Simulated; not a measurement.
zinc blende GaN, (001) cell, strained to AlN +2.0% (GaN held in this type, which need not be the stable form; held in plane at the lattice of AlN strained by +2 %): strain -1.26 and -1.26 % in plane, +1.28 % along the normal after relaxing.

```
CELL_PARAMETERS angstrom
      3.17574     0.00000     0.00000
      0.00000     3.17574     0.00000
      0.00000     0.00000     4.60671
ATOMIC_POSITIONS crystal
  Ga 0.00000 0.00000 0.00000
  N  0.50000 0.00000 0.25000
  Ga 0.50000 0.50000 0.50000
  N  0.00000 0.50000 0.75000
```

Values marked by level come from PBE (plane waves to 420 eV, PAW); r2SCAN (plane waves to 500 eV, PAW); PBE with spin-orbit coupling (plane waves to 420 eV, PAW); HSE06 (plane waves to 420 eV, PAW); HSE06 with spin-orbit coupling (plane waves to 420 eV, PAW). Geometries and values that name no level are of the first. Values not marked SOC have no spin–orbit coupling; PBE gaps are too small against experiment. Its k-point mesh 10×10×7, Fermi–Dirac width 0.01 eV. HSE06 ran on meshes of its own (6×6×4, 5×5×4); its edges and gaps are taken over the mesh and over extra points off it, mostly where PBE has its edges.

All levels ran on one geometry.

| level | mesh | gap (eV) | valence edge over the mean potential (eV) | conduction edge (eV) |
|---|---|---|---|---|
| PBE | 10×10×7 | 1.58 | 4.27 | 5.85 |
| r2SCAN | 10×10×7 | 1.98 | 3.99 | 5.98 |
| HSE06 | 6×6×4 | [?] | [?] | [?] |
| PBE+SOC | 10×10×7 | 1.58 | 4.27 | 5.85 |
| HSE06+SOC | 5×5×4 | [?] | [?] | [?] |

Problem. Some entries are withheld; supply them.

Solution. 
- HSE06, gap (eV): 2.80
- HSE06, valence edge over the mean potential (eV): 3.45
- HSE06, conduction edge (eV): 6.25
- HSE06+SOC, gap (eV): 2.80
- HSE06+SOC, valence edge over the mean potential (eV): 3.45
- HSE06+SOC, conduction edge (eV): 6.25
